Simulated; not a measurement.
Consider Ti vacancy in TiOs (Pm-3m), neutral cell. The step: one Ti atom jumps into the vacancy from a nearby Ti site; the atom moves 2.98 Å along (0.00, -0.96, 0.00) of the unit cell; the moving atom starts with neighbours 4 Os at 2.65, 4 Os at 2.70; 2 Ti at 3.09, 2 Ti at 3.09, Ti at 3.21 Å and ends with 4 Os at 2.65, 4 Os at 2.70; 2 Ti at 3.09, 2 Ti at 3.09, Ti at 3.21 Å. A PBE band (plane-wave PAW, a 2×2×3 k-point mesh shifted by half a step, 36 host sites, 27 SCF runs with any check of the saddle's order, static, no finite-size correction) gives a forward barrier of 3.30 eV. The saddle point's order was not checked, and it lies on a symmetry element of the cell, where a band can be held. Forms of the defect that were not tried may lie lower. The order of the sites in energy changes with the mesh.

Single points at the band's start and saddle point can refine it. Rough cost of one point, in units of the band's mean SCF on the same machine:

| Level | Cost of one point |
|---|---|
| PBE, a 3×3×5 k-point mesh shifted by half a step | about 3 |
| r2SCAN at 500 eV, a 2×2×3 k-point mesh shifted by half a step | about 3 |

Q: Which of these move the barrier by more than 0.1 eV, and how far does each move it?

A: PBE, a 3×3×5 k-point mesh shifted by half a step: +0.15 eV; r2SCAN at 500 eV, a 2×2×3 k-point mesh shifted by half a step: +0.06 eV. Each functional is compared with PBE at the same k-points.

The program is a code for electronic structure.
